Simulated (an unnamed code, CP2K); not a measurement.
A CP2K input for a self-consistent single point of WSe₂ (P6_3/mmc, 6 atoms in the cell) (DFT PBEsol, GPW, DZVP-MOLOPT-SR-GTH basis, GTH-PBE potentials (GTH_POTENTIALS)):

```
&GLOBAL
  PROJECT wse2
  RUN_TYPE ENERGY_FORCE
  PRINT_LEVEL LOW
&END GLOBAL
&FORCE_EVAL
  METHOD Quickstep
  STRESS_TENSOR ANALYTICAL
  &DFT
    BASIS_SET_FILE_NAME BASIS_MOLOPT
    POTENTIAL_FILE_NAME GTH_POTENTIALS
    &QS
      METHOD GPW
      EPS_DEFAULT 1E-10
    &END QS
    &MGRID
      CUTOFF 500
      REL_CUTOFF 40
      NGRIDS 5
    &END MGRID
    &SCF
      SCF_GUESS ATOMIC
      EPS_SCF 1E-6
      MAX_SCF 100
      ADDED_MOS 9
      &DIAGONALIZATION
        ALGORITHM STANDARD
      &END DIAGONALIZATION
      &MIXING
        METHOD BROYDEN_MIXING
        ALPHA 0.3
        NBUFFER 10
        BETA 1
      &END MIXING
    &END SCF
    &KPOINTS
      SCHEME MONKHORST-PACK 6 6 2
      GAMMA_CENTERED T
    &END KPOINTS
    &XC
      &XC_FUNCTIONAL
        &PBE
          PARAMETRIZATION PBESOL
        &END PBE
      &END XC_FUNCTIONAL
    &END XC
    &PRINT
      &MO
        EIGENVALUES T
        OCCUPATION_NUMBERS T
        NDIGITS 8
        FILENAME mo
        &EACH
          QS_SCF 0
        &END EACH
        ADD_LAST NUMERIC
      &END MO
      &MULLIKEN OFF
      &END MULLIKEN
    &END PRINT
  &END DFT
  &SUBSYS
    &CELL
      ABC 3.32258600 3.32258610 13.74818000
      ALPHA_BETA_GAMMA 90.00000000 90.00000000 119.99999898
      PERIODIC XYZ
    &END CELL
    &COORD
      SCALED
      W        0.66666700     0.33333300     0.75000000
      W        0.33333300     0.66666700     0.25000000
      Se       0.33333300     0.66666700     0.87100000
      Se       0.66666700     0.33333300     0.12900000
      Se       0.66666700     0.33333300     0.37100000
      Se       0.33333300     0.66666700     0.62900000
    &END COORD
    &KIND W
      BASIS_SET DZVP-MOLOPT-SR-GTH
      POTENTIAL GTH-PBE-q14
    &END KIND
    &KIND Se
      BASIS_SET DZVP-MOLOPT-SR-GTH
      POTENTIAL GTH-PBE-q6
    &END KIND
  &END SUBSYS
  &PRINT
    &FORCES ON
    &END FORCES
    &STRESS_TENSOR ON
    &END STRESS_TENSOR
  &END PRINT
&END FORCE_EVAL
```

Question: Give the unnamed-code input for the same structure, mesh, smearing and functional.

Answer: This is the input that was run; spellings and numerical settings could be chosen otherwise.

Unnamed-code input:
```yaml
# WSe2
crystal:
  lattice:
    - [3.322586, 0.000000, 0.000000]
    - [-1.661293, 2.877444, 0.000000]
    - [0.000000, 0.000000, 13.748180]
  atoms:
    - { symbol: W, position: [0.666667, 0.333333, 0.750000] }
    - { symbol: W, position: [0.333333, 0.666667, 0.250000] }
    - { symbol: Se, position: [0.333333, 0.666667, 0.871000] }
    - { symbol: Se, position: [0.666667, 0.333333, 0.129000] }
    - { symbol: Se, position: [0.666667, 0.333333, 0.371000] }
    - { symbol: Se, position: [0.333333, 0.666667, 0.629000] }
basis:
  ecutwfc: 420.0
kpoints:
  mp_grid: { grid: [6, 6, 2] }
hamiltonian:
  xc: pbesol
  pseudopotentials: { paw: { folder: ./paw }, kind: paw }
scf:
  occupations: { method: fixed }
output:
  forces: true
  eigenvalues: true
  stress: true
```

Basis, cutoffs, solver keys and any potentials are the target program's own. This input uses DFT, PBEsol, plane waves, PAW files made with PBE.

The starting cell comes from a database of computed structures (which also holds hypothetical and non-ambient phases and stackings), without a prior relaxation at this level. Its lattice was rescaled by a random factor within 2.5 % of one.
